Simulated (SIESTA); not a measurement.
SIESTA run on SnTe (Fm-3m, 2 atoms in the cell): self-consistent single point.

Method: GGA PBE with spin-orbit coupling, numerical atomic orbitals DZP, PseudoDojo PBE fully relativistic norm-conserving potentials (rewritten from UPF to PSML) in SIESTA.

```yaml
crystal:
  lattice:
    - [0.00000, 3.12401, 3.12401]
    - [3.12401, 0.00000, 3.12401]
    - [3.12401, 3.12401, 0.00000]
  atoms:
    - { symbol: Sn, position: [0.00000, 0.00000, 0.00000] }
    - { symbol: Te, position: [0.50000, 0.50000, 0.50000] }
```

Reference input (self-consistent single point, DFT, GGA PBE, numerical atomic orbitals DZP, PseudoDojo PBE standard norm-conserving potentials (rewritten from UPF to PSML)): XC.functional = GGA; XC.authors = PBE; potentials = PseudoDojo PBE standard; PAO.BasisSize = DZP; PAO.EnergyShift = 0.005 Ry; MeshCutoff = 400 Ry; kgrid.MonkhorstPack = 6 6 6; OccupationFunction = MP; OccupationMPOrder = 0; ElectronicTemperature = 0.136 eV; MaxSCFIterations = 150; SCF.Mixer.Method = Pulay. This run's input differs from it in these lines:

```diff
@@ -1,2 +1,2 @@
-# files in the folder: Sn.psml Te.psml (PseudoDojo PBE standard)
+# files in the folder: Sn.psml Te.psml (PseudoDojo PBE fully relativistic)
 SystemName  SnTe
@@ -35,2 +35,7 @@
 ElectronicTemperature        0.136 eV
+Spin                         spin-orbit
+%block DM.InitSpin
+  1 0.00 0.00 0.00
+  2 0.00 0.00 0.00
+%endblock DM.InitSpin
```

Output, abridged:

```
        iscf     Eharris(eV)        E_KS(eV)     FreeEng(eV)     dDmax    Ef(eV) dHmax(eV)
   scf:    1    -4992.325861    -4993.299939    -4993.300506  0.277785 -3.294514  2.302896
     spin moment: {S} , |S| = {    0.00000    0.00000    0.00000 }     0.00000
   scf:    2    -4993.391398    -4993.350256    -4993.350904  0.026618 -3.357498  1.415811
     spin moment: {S} , |S| = {    0.00000   -0.00000   -0.00000 }     0.00000
   scf:    3    -4993.394589    -4993.379696    -4993.380499  0.042478 -3.461948  0.361350
     spin moment: {S} , |S| = {   -0.00000    0.00000    0.00000 }     0.00000
   scf:    4    -4993.382391    -4993.381207    -4993.382145  0.006681 -3.480964  0.017285
     spin moment: {S} , |S| = {    0.00000    0.00000   -0.00000 }     0.00000
   scf:    5    -4993.380942    -4993.381210    -4993.382114  0.001176 -3.474104  0.048711
     spin moment: {S} , |S| = {    0.00000    0.00000   -0.00000 }     0.00000
   scf:    6    -4993.381396    -4993.381240    -4993.382162  0.000396 -3.475721  0.004597
     spin moment: {S} , |S| = {    0.00000    0.00000    0.00000 }     0.00000
   scf:    7    -4993.381266    -4993.381237    -4993.382163  0.000079 -3.475749  0.000206
     spin moment: {S} , |S| = {    0.00000    0.00000   -0.00000 }     0.00000
SCF Convergence by DM+H criterion
max |DM_out - DM_in|         :     0.0000794782
max |H_out - H_in|      (eV) :     0.0002058114
SCF cycle converged after 7 iterations

Using DM_out to compute the final energy and forces

siesta: E_KS(eV) =            -4993.3812

siesta: E_KS - E_eggbox =     -4993.3812

siesta: Atomic forces (eV/Ang):
     1   -0.000000   -0.000000   -0.000000
     2   -0.000000   -0.000000   -0.000000
   Tot   -0.000000   -0.000000   -0.000000
   Max    0.000000
   Res    0.000000    sqrt( Sum f_i^2 / 3N )
   Max    0.000000    constrained

Stress tensor Voigt[x,y,z,yz,xz,xy] (kbar):      -46.38      -46.38      -46.38       -0.23       -0.23       -0.23
(Free)E + p*V (eV/cell)    -4991.6171
Target enthalpy (eV/cell)    -4993.3822

siesta: Program's energy decomposition (eV):
siesta: Enl(+so)=     -1856.613968
   [... lines left out ...]
siesta: FreeEng =     -4993.382163
   [... lines left out ...]
siesta:    -0.028947   -0.000141   -0.000141
siesta:    -0.000141   -0.028947   -0.000141
siesta:    -0.000141   -0.000141   -0.028947

siesta: Cell volume =         60.977167 Ang**3

siesta: Pressure (static):
siesta:                Solid            Molecule  Units
siesta:           0.00031527          0.00031527  Ry/Bohr**3
siesta:           0.02894662          0.02894662  eV/Ang**3
siesta:          46.37759374         46.37759538  kBar
```

The run converged in 7 iterations. Against the reference run the pressure hardly changes (4.69 to 4.64 GPa) and the gap on the mesh goes from 0.101 to 0.291 eV. Both gaps are only upper bounds: the band edges of SnTe can lie slightly off the L point, between the points of this coarse 6 × 6 × 6 mesh, so the rise needn't be that of the true gap.

The starting cell comes from a database of computed structures (which also holds hypothetical and non-ambient phases and stackings), without a prior relaxation at this level. Its lattice was rescaled by a random factor within 2.5 % of one. Values carry the incompleteness of an atom-centred basis. With a pressure of about 5 GPa the cell is away from its equilibrium volume at this level.

Cost on one core of a shared machine: roughly 40 s.
